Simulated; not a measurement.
Ti vacancy (V_Ti) in TiSi2 (Fddd) (start: the Ti site; 48-site cell, 4×5×4 shifted sampling), Ti-rich (Δμ(Ti) = -1.42 eV, bounded by TiSi (Pnma); only phases computed here count, gases as isolated molecules at 0 K). All values below come from PBE, PAW (plane waves to 420 eV). In charge state 0 (not spin-polarised) the formation energy is 2.45 eV. The crystal has 2.35 × 10^22 Ti sites per cm³.

Q: Estimate the equilibrium concentration at 1300 K in the dilute limit, leaving out vibrational entropy and degeneracy.

A: kT = 0.1120 eV; c = N exp(−E_f / kT) = 2.35 × 10^22 × exp(−21.9) ≈ 7 × 10^12 cm^-3. An error of 0.2 eV in E_f moves this by a factor of 6.
